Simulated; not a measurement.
The parent structure is AlAs in the zinc blende structure (space group F-43m, No. 216; a = 5.6743 Å).

It is then changed as follows: every Al is replaced by B; the structure is relaxed again.

Levels (PAW, earlier PAW set): PBEsol (420 eV, no spin-orbit coupling); r2SCAN (500 eV, no SOC); HSE06 (420 eV, no spin-orbit coupling); PBEsol+SOC (420 eV, with spin-orbit coupling); HSE06+SOC (420 eV, spin-orbit coupling included).

One geometry, relaxed with PBEsol, under each level:

Notes on the quantities. hole mass: degenerate bands, along [100].

The valence-band top lists the three highest levels at Γ (Kramers pairs under SOC), from the VBM.

| level | band gap | lowest conduction level above the VBM at special points | valence-band top at Γ | electron mass | hole mass | pressure |
|---|---|---|---|---|---|---|
| PBEsol | 1.08 eV | X 1.32 eV; U 1.95 eV; K 1.95 eV; L 2.68 eV | 0.00, 0.00, 0.00 eV | 1.1 mₑ along k, 0.21 mₑ across (off the special points) | 0.23 mₑ (at Γ) | 0.00 GPa |
| r2SCAN | (withheld) | (withheld) | – | (withheld) | (withheld) | (withheld) |
| HSE06 | 1.82 eV | X 2.06 eV; U 2.75 eV; K 2.75 eV; Γ 4.12 eV | – | – | – | – |
| PBEsol+SOC | 1.02 eV | X 1.25 eV; U 1.87 eV; K 1.87 eV; L 2.62 eV | 0.00, 0.00, -0.21 eV | 1.1 mₑ along k, 0.21 mₑ across (off the special points) | 0.23 mₑ (at Γ) | -0.01 GPa |
| HSE06+SOC | 1.75 eV | X 1.98 eV; U 2.67 eV; K 2.67 eV; Γ 3.90 eV | 0.00, 0.00, -0.23 eV | – | – | – |

Question: Give the withheld r2SCAN results.

Answer: 
- r2SCAN, band gap: 1.37 eV
- r2SCAN, lowest conduction level above the VBM at special points: X 1.60 eV; U 2.28 eV; K 2.28 eV; L 3.00 eV
- r2SCAN, electron mass: 1.0 mₑ along k, 0.21 mₑ across (off the special points)
- r2SCAN, hole mass: 0.22 mₑ (at Γ)
- r2SCAN, pressure: 1.34 GPa

Single points use the geometry relaxed with PBEsol. Their cutoffs differ, which shifts pressures a little. The hybrid gap comes from the SCF mesh plus the semilocal run's edge points and a few special points and is an upper bound. Differences between runs with and without spin-orbit coupling are approximate. Effective masses come from finite differences of ±0.01 Å⁻¹. Along k means along the line from Γ to the band edge. Whether these cells are dynamically stable was not tested.
